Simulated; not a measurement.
We look at the surface energy of the W(110) slab, the mean of its two faces. Reaction: 6 W (bcc) → cell A.

A: a slab of W (bcc, Im-3m) cut along (110), 6 atoms, oblique cell of 2.76 × 4.50 Å (7.2 Å²), symmetry Cmme, 11.1 Å thick under 16 Å of vacuum, in-plane vectors held at the crystal's; planes from bottom to top: W × 6; all atoms within 0.5 Å of the crystal's sites, so no reconstruction; spin state with PBE: run without spin.

The program with PAW potentials; structures come from PBE relaxations, nuclei static, no net charge. The program runs with its default PAW set. Other levels take these structures. The lattices are those relaxed with PBE, so at other levels the solids can be strained, which adds to the spread. No value includes a dispersion term: those computed with PBE (D3(BJ)) and r2SCAN (D4) are taken off, and the other levels ran without one. Spin-orbit coupling is left out.

Measured surface energy, not of this face alone: 3.27 J/m² (averaged over many facets (from liquid surface tension); sources disagree; as tabulated in arXiv:1904.00263). It is no value for one ideal face, so it sets the scale and ranks no level.

Q: What do the levels (PBE, LDA, PBEsol, RPBE, r2SCAN) give beside the measured value?

A: 
| Method | computed (J/m²) | computed less measured |
|---|---|---|
| PBE | 3.26 | -0.01 |
| LDA | 3.65 | 0.38 |
| PBEsol | 3.57 | 0.30 |
| RPBE | 3.08 | -0.19 |
| r2SCAN | 3.54 | 0.27 |

The levels span 0.57 J/m², from RPBE (3.08) to LDA (3.65).
